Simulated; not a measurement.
# Effective masses and thermopower of AlN (R3m)

Consider the following.

```
AlN
1.0
    0.03456     2.18568     2.18568
    2.18568     0.03456     2.18568
    2.18568     2.18568     0.03456
Al N
1 1
Cartesian
  0.00517   0.00517   0.00517
  1.09631   1.09631   1.09631
```

Level of theory: PBE with spin-orbit coupling, rigid bands (plane waves, PAW). Condition of this run: biaxial stress in (111) of 9 GPa (compression positive) (the target of the relaxation). Cell: cell and atoms relaxed with PBEsol, then loaded as said.

```
Item                                                                                                                                                           Value
---------------------------------------------------------------------------------------------------------------------------------------  ---------------------------
band gap                                                                                                                                                     3.25 eV
electron conductivity mass (300 K, dilute)                                                                                                                   0.38 mₑ
hole conductivity mass (300 K, dilute)                                                                                                                       1.32 mₑ
effective density of states N_c (300 K)                                                                                                                  1.8e19 cm⁻³
effective density of states N_v (300 K)                                                                                                                  2.6e20 cm⁻³
density-of-states mass, electrons                                                                                                                            0.79 mₑ
density-of-states mass, holes                                                                                                                                 4.8 mₑ
Seebeck coefficient, n-type 1e19 cm⁻³, 300 K                                                                                                               -269 μV/K
best n-type power factor at 300 K for τ = 10 fs (along x; densities from 1e16 to 1e21 cm⁻³ tried, whether or not they can be reached)  7.7 μW/(cm·K²) at 1e20 cm⁻³
Seebeck coefficient, p-type 1e19 cm⁻³, 300 K                                                                                                                498 μV/K
```

Rigid bands; masses and Seebeck coefficients take one relaxation time τ for all states and one kind of carrier; polarons and phonon drag are left out. The conductivity masses and Seebeck coefficients are averages over directions; under this stress the holes conduct much better in the (111) plane than along its normal. Geometry: cell and atoms relaxed with PBEsol.

This is zinc-blende AlN, whose symmetry the stress in (111) lowers to R3m; R3m is not a polymorph of its own. The form stable at room temperature and pressure is wurtzite (space group No. 186).
